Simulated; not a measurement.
## Parameter sweep on YMg6Ti (P1, 8 atoms in the cell)

```xyz
8
Lattice="5.1265 0.0000 0.0000 0.0000 3.2634 5.6550 0.0000 -3.2634 5.6550" Properties=species:S:1:pos:R:3 pbc="T T T"
Y      0.1181     0.0064     9.3400
Mg     0.0051    -1.5006     6.6399
Mg    -0.0651     1.5647     6.5314
Mg     0.0486     0.0140     3.8517
Mg     2.4513    -1.6940     4.7885
Mg     2.5512     1.5778     4.7120
Mg     2.5876     0.0084     1.8650
Ti     2.5562     0.0233     7.5112
```
Moments meant for the start (each program seeds them in its own way; μB, in the order of the atoms Y Mg Mg Mg Mg Mg Mg Ti): 0.0 0.0 0.0 0.0 0.0 0.0 0.0 1.0.

Base run A: the program with PBEsol, PAW files made with PBE, self-consistent single point.

Its settings: basis.ecutwfc = 420 eV; kpoints.mp_grid.grid = 4 3 3; hamiltonian.xc = pbesol; hamiltonian.pseudopotentials = {kind: paw} (the program's default PAW files); magnetization.spin_polarized = true; scf.occupations.method = fermi_dirac; scf.occupations.width = 0.1 eV.

The starting cell comes from a database of computed structures (which also holds hypothetical and non-ambient phases and stackings), without a prior relaxation at this level. Its atoms were displaced at random from the sites of space group no. 38. With one magnetic atom in the cell only a parallel order is possible. The program's pressure includes its estimate of the finite-basis (Pulay) stress.

ΔF is the free energy per atom less that of run A. All runs share one coarse 4 3 3 k-mesh, which was not converged for each smearing: the small shifts of pressure, force and moment, above all at a width of 0.05 eV, may come from the mesh as much as from the smearing. 

These are the values that this program gave, and no reference: runs F and I were not checked for lower magnetic states, and with tetrahedron occupations (run I) the forces and pressure of a metal need not agree with the slope of its energy, so that their small shifts against A may be artefacts.

Run A gave: pressure (GPa) -1.00; largest force (eV/Å) 0.878; size of the net moment (μB/atom) 0.25; TS (meV/atom) 29.3.

Runs:
- B: scf.occupations.method, scf.occupations.width = gaussian, 0.2 eV
- C: scf.occupations.method, scf.occupations.width = gaussian, 0.3 eV
- D: scf.occupations.method, scf.occupations.width = fermi_dirac, 0.05 eV
- E: scf.occupations.method, scf.occupations.width = methfessel_paxton, 0.05 eV
- F: scf.occupations.method, scf.occupations.width = methfessel_paxton, 0.3 eV
- G: scf.occupations.method, scf.occupations.width = cold, 0.05 eV
- H: scf.occupations.method, scf.occupations.width = cold, 0.2 eV
- I: scf.occupations.method, scf.occupations.width = tetrahedron, default

Q: What does run F change against A?

A: The free energy goes up by 14.4 meV/atom, the pressure moves little (-1.00 to -1.02 GPa), the largest force moves little (0.878 to 0.881 eV/Å) and the size of the net moment hardly changes (0.25 to 0.27 μB/atom).

Q: What does run E change against A?

A: The free energy goes up by 15.3 meV/atom, the pressure hardly changes (-1.00 to -1.02 GPa), the largest force goes from 0.878 to 0.889 eV/Å and the size of the net moment hardly changes (0.25 to 0.27 μB/atom).

Q: What does run D change against A?

A: The free energy goes up by 11.1 meV/atom, the pressure moves little (-1.00 to -0.99 GPa), the largest force goes from 0.878 to 0.889 eV/Å and the size of the net moment moves little (0.25 to 0.28 μB/atom).

```csv
run,ΔF (meV/atom),pressure (GPa),largest force (eV/Å),size of the net moment (μB/atom),TS (meV/atom)
A,0.00,-1.00,0.878,0.25,29.3
B,5.7,-1.00,0.881,0.26,17.9
C,-5.5,-1.00,0.874,0.23,40.2
D,11.1,-0.99,0.889,0.28,7.7
E,15.3,-1.02,0.889,0.27,0.2
F,14.4,-1.02,0.881,0.27,0.6
G,15.3,-0.96,0.899,0.30,0.4
H,14.7,-1.00,0.891,0.28,-1.3
I,15.1,-1.07,0.868,0.24,1.5
```

Keys are those of the program.
